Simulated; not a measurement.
```xyz
64
Lattice="11.3672 0.0007 0.0004 0.0007 11.3658 -0.0001 0.0004 -0.0001 11.3651" Properties=species:S:1:pos:R:3 pbc="T T T"
Ga     5.7160    -0.0272    -0.0396
Ga     8.5721     2.8743     0.0520
Ga     8.4967    -0.0382     2.8792
Ga     0.0373    -0.0395    -0.0246
Ga     2.8057     2.8725    -0.0393
Ga     5.6832     5.6905     0.0180
Ga     8.4936     8.5575    -0.0358
Ga     2.8764     0.0435     2.8693
Ga     5.6395     2.7991     2.8770
Ga     8.6026     5.6861     2.8280
Ga     5.6828    -0.0076     5.6146
Ga     8.5313     2.8362     5.6919
Ga     8.4911    -0.0336     8.5553
Ga    -0.0046     5.6076    -0.0051
Ga     2.7993     8.5688    -0.0298
Ga    -0.0408     2.8715     2.7977
Ga     2.8427     5.6868     2.8397
Ga     5.7264     8.5606     2.8729
Ga     0.0337     0.0493     5.7304
Ga     2.8384     2.7578     5.6862
Ga     5.6808     5.6828     5.6878
Ga     8.5305     8.5306     5.6072
Ga     2.7736     0.0028     8.5172
Ga     5.6803     2.8281     8.5228
Ga     8.5412     5.6917     8.5188
Ga    -0.0406     8.4892     2.8707
Ga    -0.0408     5.7269     5.6470
Ga     2.8482     8.5223     5.6963
Ga     0.0769     2.8388     8.5144
Ga     2.7944     5.6426     8.5578
Ga     5.7157     8.5695     8.5496
Ga     0.0330     8.5587     8.5613
As     7.1059     1.4105     1.4321
P      9.9602     4.2740     1.4206
As     9.9498     1.4194     4.2612
As     1.4200     1.4295     1.4110
As     4.2511     4.2481     1.4212
As     7.1276     7.1159     1.4314
As     9.9379     9.9373     1.4198
P      4.2623     1.4062     4.2751
As     7.1166     4.2616     4.2487
P      9.9346     7.1054     4.2491
As     7.0953     1.3968     7.0926
As     9.9712     4.2610     7.1031
As     9.9676     1.4211     9.9445
As     1.3990     7.0948     1.4074
As     4.2728     9.9565     1.4205
As     1.4101     4.2497     4.2642
As     4.2737     7.1162     4.2604
P      7.1069     9.9464     4.2621
P      1.4326     1.4203     7.1156
As     4.2394     4.2408     7.1030
As     7.1174     7.1275     7.0925
As     9.9480     9.9461     7.1024
As     4.2407     1.4079     9.9357
As     7.1178     4.2613     9.9561
As     9.9605     7.1065     9.9569
As     1.4190     9.9568     4.2722
As     1.4082     7.1033     7.1135
As     4.2632     9.9685     7.1049
P      1.4077     4.2481     9.9440
As     4.2505     7.1148     9.9433
P      7.1060     9.9466     9.9443
P      1.4211     9.9587     9.9325
```

The mixing enthalpy is taken against the end members in the zinc blende type, relaxed in the same cell and mesh.

Computed with PBE (plane waves to 420 eV, PAW). Spin–orbit coupling is left out; PBE gaps are too small against experiment. Its k-point mesh 2×2×2 shifted by 0.5, 0.5, 0.5, Fermi–Dirac width 0.01 eV.

Task: Give the composition and order of this alloy cell, and its volume, bond lengths, mixing enthalpy and gap.

Result: A 64-atom cell of Ga(P,As) started in the zinc blende structure, site fractions P 0.250, As 0.750, short-range order -0.14 among the nearest mixed sites of the first mixed sublattice (0 is random, a negative value favours unlike neighbours), space group P1 at the end.
The volume per atom is 22.94 Å³, the As–Ga bonds (within 1.22 times the sum of covalent radii) is 2.480 Å on average, from 2.463 to 2.508 (96) and the Ga–P bonds (within 1.22 times the sum of covalent radii) comes out as 2.406 Å on average, from 2.394 to 2.418 (32). The mixing enthalpy per site of the mixed sublattice is 10 meV, the departure of the mean lattice parameter from Vegard's line comes out as under 0.15 %, inside the noise of the relaxations and the PBE gap over the mesh and listed points off it comes out as 0.48 eV.
